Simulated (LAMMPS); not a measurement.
MD of Al (fcc) at zero pressure, 4000 atoms, as a liquid; each row is its own run.

All values are model results, not measurements: classical MD, pair style eam, file Al_jnp.eam; code LAMMPS.

```csv
T (K),D(Al) (cm²/s)
840,1.87e-5
1030,4.23e-5
1170,5.84e-5
1310,8.00e-5
1490,0.000114
```

### Question
Fit an Arrhenius law, ln y = a + b / x, to these rows (x is the first column, y the second) and predict the run at x = 930.

### Answer
Least squares gives a = -6.7975 and b = -3422. The slope times kB gives an activation energy of 0.29 eV. At x = 930 the fit predicts 2.82e-5 cm²/s. The run itself gave (2.76 ± 0.05) × 10^-5 cm²/s, so the fit is 2.2 % high.

Caution (rows 840; 930; 1030): this liquid lies under the melting point of about 1050 K that EAM-type Al_jnp.eam gives, so it is undercooled.

Errors of D are the spread over four groups of atoms in one short run; a floor of about 5 %, a picked value, is safer.
